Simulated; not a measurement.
The parent structure is LaN in the rock salt structure (space group Fm-3m, No. 225; a = 5.2495 Å; a model cell; relaxed with 0.1 eV smearing). Axes: x, y, z lie along the cube axes.

Method: PBEsol, PAW, cutoff 420 eV, without spin-orbit coupling.

One thing is altered: uniaxial strain ε_yy = +3.27 %, all other strain components held at zero, atoms relaxed at fixed cell.

Question: Predict the stress tensor and what it implies for the stiffness.

Answer: Stress of the strained cell less that of the base (GPa, compression positive):
```
   -2.5     0.0     0.0
    0.0    -6.1     0.0
    0.0     0.0    -2.5
```

Then −Δσ_ii/ε with ε = 0.0327 gives secant stiffness values (nonlinear terms included at this strain): C22 ≈ 188 GPa, C12 ≈ 76 GPa and C23 ≈ 76 GPa.

As a check, the harmonic strain energy −½ V₀ Δσ:ε is 11 meV/atom; the computed energy rise is 12 meV/atom.

No phonon test of stability was made. All final runs are without spin polarisation.
